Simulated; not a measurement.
Consider a (001) superlattice of 6 layers of CdSe and 6 of YAs (both in the rock salt type), in-plane lattice that of YAs; the cell holds Cd6Se6Y6As6 (CdSe and YAs held in this type, which need not be the stable form).

Computed with PBE (plane waves to 420 eV, PAW). Spin–orbit coupling is left out. Its k-point mesh 9×9×1, Fermi–Dirac width 0.05 eV.

Problem. Predict its period and gap.

Solution. 
| Property | Result |
|---|---|
| period | 34.56 Å |
| in-plane lattice vector | 4.119 Å |
| strain of bulk CdSe held on this lattice, in plane and along the normal | +1.54 %, then -1.15 % |
| PBE gap of the superlattice by band count | none or nearly none, so that it is metallic at this level |
| band offsets | not given, since the middle of a layer isn't like its bulk (the averaged potential bends, or planes rumple or pair) |
